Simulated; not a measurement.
Start of a relaxation of Pb(Se,Te) alloy cell Pb8SeTe7 (rock salt start), prepared with a machine-learned potential:

```yaml
crystal:
  lattice:
    - [-6.52297, 6.52298, 6.52297]
    - [6.52302, -6.52298, 6.52302]
    - [6.52297, 6.52298, -6.52297]
  atoms:
    - { symbol: Pb, position: [0.99997, 0.25000, 0.75003] }
    - { symbol: Pb, position: [0.98871, 0.49984, 0.48871] }
    - { symbol: Pb, position: [0.98890, 0.73884, 0.24995] }
    - { symbol: Pb, position: [0.26129, 0.00016, 0.76129] }
    - { symbol: Pb, position: [0.00004, 0.00008, 0.00004] }
    - { symbol: Pb, position: [0.25003, 0.25000, 0.49997] }
    - { symbol: Pb, position: [0.24996, 0.49992, 0.24996] }
    - { symbol: Pb, position: [0.50005, 0.76116, 0.76110] }
    - { symbol: Pb, position: [0.26110, 0.76116, 0.00005] }
    - { symbol: Pb, position: [0.50004, 0.00008, 0.50004] }
    - { symbol: Pb, position: [0.51097, 0.25000, 0.23903] }
    - { symbol: Pb, position: [0.74996, 0.49992, 0.74996] }
    - { symbol: Pb, position: [0.51113, 0.49984, 0.01113] }
    - { symbol: Pb, position: [0.74995, 0.73884, 0.48890] }
    - { symbol: Pb, position: [0.73887, 0.00016, 0.23887] }
    - { symbol: Pb, position: [0.73903, 0.25000, 0.01097] }
    - { symbol: Te, position: [0.50083, 0.75000, 0.24918] }
    - { symbol: Se, position: [0.50065, 0.00130, 0.00065] }
    - { symbol: Te, position: [0.50082, 0.25000, 0.75255] }
    - { symbol: Se, position: [0.74935, 0.49870, 0.24935] }
    - { symbol: Te, position: [0.50096, 0.50009, 0.49913] }
    - { symbol: Te, position: [0.74917, 0.75000, 0.00082] }
    - { symbol: Te, position: [0.74904, 0.99991, 0.75087] }
    - { symbol: Te, position: [0.99745, 0.25000, 0.24918] }
    - { symbol: Te, position: [0.74918, 0.25000, 0.49745] }
    - { symbol: Te, position: [0.99913, 0.50009, 0.00096] }
    - { symbol: Te, position: [0.00082, 0.75000, 0.74917] }
    - { symbol: Te, position: [0.25087, 0.99991, 0.24904] }
    - { symbol: Te, position: [0.99906, 0.99813, 0.49906] }
    - { symbol: Te, position: [0.25255, 0.25000, 0.00082] }
    - { symbol: Te, position: [0.25094, 0.50188, 0.75094] }
    - { symbol: Te, position: [0.24918, 0.75000, 0.50083] }
```

The numbers are results of PBE (plane waves to 420 eV, PAW), not measurements. Scalar-relativistic, without spin–orbit coupling. Its k-point mesh 3×3×3, Fermi–Dirac width 0.01 eV.

Held fixed: nothing of the cell; free forces relaxed under 0.03 eV/Å.

Task: What does it relax into, and how much energy is released?

Result: The energy falls by 0.089 eV, and the end has space group Fmmm, which the start had and the run cannot lower.

```yaml
crystal:
  lattice:
    - [-6.52782, 6.52783, 6.52782]
    - [6.52798, -6.52783, 6.52798]
    - [6.52782, 6.52783, -6.52782]
  atoms:
    - { symbol: Pb, position: [0.99996, 0.25000, 0.75004] }
    - { symbol: Pb, position: [0.99331, 0.49981, 0.49331] }
    - { symbol: Pb, position: [0.99298, 0.74304, 0.25005] }
    - { symbol: Pb, position: [0.25669, 0.00019, 0.75669] }
    - { symbol: Pb, position: [0.99994, 0.99988, 0.99994] }
    - { symbol: Pb, position: [0.25004, 0.25000, 0.49996] }
    - { symbol: Pb, position: [0.25006, 0.50012, 0.25006] }
    - { symbol: Pb, position: [0.49995, 0.75696, 0.75702] }
    - { symbol: Pb, position: [0.25702, 0.75696, 0.99995] }
    - { symbol: Pb, position: [0.49994, 0.99988, 0.49994] }
    - { symbol: Pb, position: [0.50579, 0.25000, 0.24421] }
    - { symbol: Pb, position: [0.75006, 0.50012, 0.75006] }
    - { symbol: Pb, position: [0.50650, 0.49981, 0.00650] }
    - { symbol: Pb, position: [0.75005, 0.74304, 0.49298] }
    - { symbol: Pb, position: [0.74350, 0.00019, 0.24350] }
    - { symbol: Pb, position: [0.74421, 0.25000, 0.00579] }
    - { symbol: Te, position: [0.50023, 0.75000, 0.24977] }
    - { symbol: Se, position: [0.50059, 0.00117, 0.00059] }
    - { symbol: Te, position: [0.50017, 0.25000, 0.75054] }
    - { symbol: Se, position: [0.74941, 0.49883, 0.24941] }
    - { symbol: Te, position: [0.50032, 0.50018, 0.49986] }
    - { symbol: Te, position: [0.74977, 0.75000, 0.00023] }
    - { symbol: Te, position: [0.74968, 0.99982, 0.75014] }
    - { symbol: Te, position: [0.99946, 0.25000, 0.24983] }
    - { symbol: Te, position: [0.74983, 0.25000, 0.49946] }
    - { symbol: Te, position: [0.99986, 0.50018, 0.00032] }
    - { symbol: Te, position: [0.00023, 0.75000, 0.74977] }
    - { symbol: Te, position: [0.25014, 0.99982, 0.24968] }
    - { symbol: Te, position: [0.99983, 0.99965, 0.49983] }
    - { symbol: Te, position: [0.25054, 0.25000, 0.00017] }
    - { symbol: Te, position: [0.25017, 0.50035, 0.75017] }
    - { symbol: Te, position: [0.24977, 0.75000, 0.50023] }
```
